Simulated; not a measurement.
```
CELL_PARAMETERS angstrom
      0.00000     3.03047     3.03047
      3.03047     0.00000     3.03047
      3.03047     3.03047     0.00000
ATOMIC_POSITIONS crystal
  Se 0.00000 0.00000 0.00000
  Sn 0.50000 0.50000 0.50000
```

The cell was generated from a structure type, relaxed within its symmetry, and need not be the phase found at ambient conditions. Spin-orbit coupling is not included. The cell is fixed at its relaxed static size. Melting and transitions to other phases are not modelled. An odd repeat of the supercell leaves out some zone-boundary points, where instabilities often lie.

Task: Estimate each atom's mean-square displacement (sum over three axes) at 600 K from path-integral sampling on the energy surface fitted in the stochastic self-consistent harmonic approximation in a 3×3×3 supercell, PBE functional, plane-wave PAW.

Result: Se1 0.073 Å², Sn2 0.088 Å². Waves longer than the supercell are missing, so the values are low for an infinite crystal. Over all wave vectors of the supercell the softest harmonic mode is 32i cm⁻¹ at q = (0.00, 0.00, 0.00); the softest of the Hessian is 41 cm⁻¹ at q = (0.00, 0.00, 0.00) at 300 K (error 1; the run's verdict: stable), 41 cm⁻¹ at q = (0.00, 0.33, 0.33) at 600 K (error under 1; the run's verdict: stable). A stable verdict is local, and a supercell this small can stiffen soft modes, so the symmetric phase can look stable where the real crystal is distorted.
